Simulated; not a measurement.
Mg: element substitutions

Take Mg in the hcp (Mg type) structure (space group P6_3/mmc, No. 194; a = 3.175 Å, c = 5.185 Å) as the base.

Each row replaces one element on all its sites; cell and atoms are relaxed.

All numbers come from Kohn–Sham DFT with the r2SCAN functional, run with PAW and 500 eV plane waves, without spin-orbit coupling, earlier PAW set.

```json
[
 {"change": "base", "c/a ratio": "1.633", "volume per atom": "22.63 Å³"},
 {"change": "Mg → Zr", "c/a ratio": "1.587", "volume per atom": "23.50 Å³"},
 {"change": "Mg → Na", "c/a ratio": "1.634", "volume per atom": "37.77 Å³"},
 {"change": "Mg → Li", "c/a ratio": "1.631", "volume per atom": "20.98 Å³"}
]
```

Stability against distortions was not tested. The final runs are not spin-polarised. This is not the structure that Na has at room temperature and ambient pressure. This is not the structure that Li has at room temperature and ambient pressure.
